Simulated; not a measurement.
**CrGe (model structure, from the rocksalt type, Fm-3m, No. 225)**

Method: PBE0 (plane waves, PAW).

Settings: plane-wave cutoff 500 eV, 8×8×8 k mesh, Fermi–Dirac smearing 0.05 eV, spin-polarised with parallel moments, scalar-relativistic PAW data made under PBE.

Cell (relaxed with r²SCAN):

CrGe has the cubic space group Fm-3m (No. 225), the rock salt structure, Pearson symbol cF8. Cell: a = 5.049 Å, b = 5.049 Å, c = 5.049 Å, α = 90.00°, β = 90.00°, γ = 90.00°. Ge on 4a has 6 Cr at 2.525 Å (octahedral). Cr on 4b sees 6 Ge at 2.525 Å (octahedral). (Neighbours: up to the widest gap in distance over summed covalent radii, below 1.35, at either atom; cation-cation and far metal-metal contacts left out.)
(The calculation used a cell of 2 atoms; values per cell refer to that cell.)

For CrGe (model structure, from the rocksalt type, Fm-3m, No. 225), the magnetic moment (largest site, within a sphere) is 2.99 μB. The band gap is none.

Note: the magnetic order was assumed, not searched for or taken from measurement; hybrids on metals are sensitive to the k mesh and can open a false gap; the cell keeps the symmetry of its start, so it can be a saddle point; cell and atoms aren't relaxed at this level (pressure 3.3 GPa).

Moments are spin moments.

Spin–orbit coupling is not included.

A model structure was made by putting elements into a prototype or built by hand; it is no filed structure, need not be a known phase, and can be a saddle point held by its symmetry.
